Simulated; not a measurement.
An ideal cubic perovskite cell is held by its symmetry; such compounds can tilt or shift off centre at room temperature.

The decay constant κ of evanescent states in the gap governs leakage through a thin film.

```yaml
crystal:
  lattice:
    - [4.04843, 0.00000, 0.00000]
    - [0.00000, 4.04843, 0.00000]
    - [0.00000, 0.00000, 4.04843]
  atoms:
    - { symbol: Ti, position: [0.50000, 0.50000, 0.50000] }
    - { symbol: Pb, position: [0.00000, 0.00000, 0.00000] }
    - { symbol: O, position: [0.50000, 0.00000, 0.50000] }
    - { symbol: O, position: [0.00000, 0.50000, 0.50000] }
    - { symbol: O, position: [0.50000, 0.50000, 0.00000] }
```

Space group of this cell: Pm-3m, cubic perovskite. The cell is strained (all lengths scaled by 1.02); by r2SCAN its mean pressure is -13.6 GPa.

Transport runs along the normal of the first two printed cell vectors, the (001) plane of the conventional cell.

No gap correction and no spin-orbit coupling; mid-gap values are interpolated between computed energies.

Q: Predict the band gap and the smallest decay constant κ at mid-gap from r2SCAN.

A: Gap 1.99 eV on a 8×8×8 mesh; κ = 0.210 1/Å, at the zone centre.
